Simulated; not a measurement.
PBE-D3(BJ) against PBEsol-D3(BJ): WSe2, two layers a cell, second shifted by a/√3 one way, start P-6m2

Consider WSe2 in the 2H-MoS2 type structure (space group P6_3/mmc, No. 194; a = 3.279 Å, c = 12.786 Å; layered, stacked along the Cartesian z axis).

(Cell as relaxed with PBE-D3(BJ).)

Levels (PAW, earlier PAW set): PBE-D3(BJ) (420 eV, spin-orbit coupling left out); PBEsol-D3(BJ) (420 eV, spin-orbit coupling left out).

Each level relaxes its own structure.

```tsv
base	PBE-D3(BJ)	PBEsol-D3(BJ)
volume per atom	19.84 Å³	18.69 Å³
lattice parameter a	3.279 Å	3.230 Å
band gap	0.87 eV	0.67 eV
```

One thing is altered: the layers are restacked (two layers a cell, both in the same orientation, where the base's alternate by a half turn; second shifted by a/√3 one way, start P-6m2; a/√3 is a third of the long diagonal of a hexagonal layer's cell, and shifts in brackets are in units of the in-plane vectors) and relaxed.

```json
[
 {"quantity": "band gap", "PBE-D3(BJ)": "0.91 eV", "PBEsol-D3(BJ)": "…"},
 {"quantity": "volume per atom", "PBE-D3(BJ)": "19.87 Å³", "PBEsol-D3(BJ)": "…"},
 {"quantity": "gap character (in this cell's own zone, which can be folded)", "PBE-D3(BJ)": "indirect, Γ → K–Γ (47 % along)", "PBEsol-D3(BJ)": "…"},
 {"quantity": "energy relative to the base (σ→0)", "PBE-D3(BJ)": "+2 meV/atom", "PBEsol-D3(BJ)": "…"}
]
```

**Question.** Predict the PBEsol-D3(BJ) column.

**Answer.** 
- band gap, PBEsol-D3(BJ): 0.71 eV
- volume per atom, PBEsol-D3(BJ): 18.72 Å³
- gap character (in this cell's own zone, which can be folded), PBEsol-D3(BJ): indirect, Γ → K–Γ (41 % along)
- energy relative to the base (σ→0), PBEsol-D3(BJ): +4 meV/atom

PBE-D3(BJ)'s band gap lies 0.20 eV above PBEsol-D3(BJ)'s; PBE-D3(BJ)'s volume per atom lies 1.158 Å³ above PBEsol-D3(BJ)'s (6.2 %); PBE-D3(BJ)'s energy relative to the base lies 2 meV/atom below PBEsol-D3(BJ)'s; both gaps are indirect, from Γ to a point between K and Γ, and 47 % and 41 % along are neighbouring points of the band path's sampling, so that difference isn't resolved. Neither level is exact; PBEsol-D3(BJ) is the comparison here, not a measurement.

Spin-orbit coupling, missing from the scalar runs, can matter with W. No phonon test of stability was made. Labels are those of the standard path for the cell's own space group.
